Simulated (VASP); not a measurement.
# TiN: transverse stress against strain

TiN (rock salt, Fm-3m, 9.303 Å³/atom and stress up to 0.17 GPa in the relaxed cell, cube axes along x, y and z) under a strain ε along a cube axis (axis z), the other axes held. PBEsol in VASP (plane waves, PAW), 600 eV, 18×18×18 Γ-centred mesh, Methfessel-Paxton smearing 0.10 eV; ions are relaxed, or left where forces stay under 0.02 eV/Å, within the symmetry of each cell. Stress is positive for a compressed cell.

Here s stands for strain and y for stress xx.

```csv
strain (%),stress xx (GPa)
-1.50,1.75
-1.00,1.09
-0.50,0.46
0.00,-0.17
0.50,-0.79
1.00,-1.41
1.50,-2.04
3.00,?
```

Fit y of the 7 rows that show it with a straight line. Means: s 0, y -0.159. About the means, the sum of products is -8.8100 and the sum of squares of s is 7.0000; the slope is their ratio. Least squares gives y = -0.159 - 1.2586·s. Residuals (row less fit): 0.021, -0.010, -0.010, -0.011, -0.002, 0.008, 0.007; standard error 0.013 (degrees of freedom: 5). The slope gives the elastic constant C12 = about 130 GPa.

### Question
Predict the withheld y at s = 3.00 from the fit, and compare with the calculation.

### Answer
y = -0.159 - 1.2586 × 3.0 = -3.935 GPa. The calculation gives -3.82 GPa, 0.115 GPa above the prediction (2.1 % of the range of y in the table). The row lies outside the fitted rows, so this is an extrapolation. From the scatter of the fitted rows alone, a prediction at this place has a standard error of 0.021 GPa, so the miss is 5.5 times that.

A polynomial of degree 2 through the 12 other runs of the series gives -3.82 there, so most of the miss is curvature that the fit leaves out. In a metal these values are sensitive to mesh and smearing; energies are taken to zero smearing, stresses follow the free energy. The runs aren't spin-polarised. For TiN: the electron count is odd and the run is not spin-polarised, which forces a metal. Rows are the converged runs of the series near zero and its far end, less any whose ions stayed unrelaxed beside relaxed ones; series whose fitted rows scatter by over a few per cent of the range, as at a crossing or softening among them, aren't shown in this form. Most that stay on the fit to the last digits aren't either.
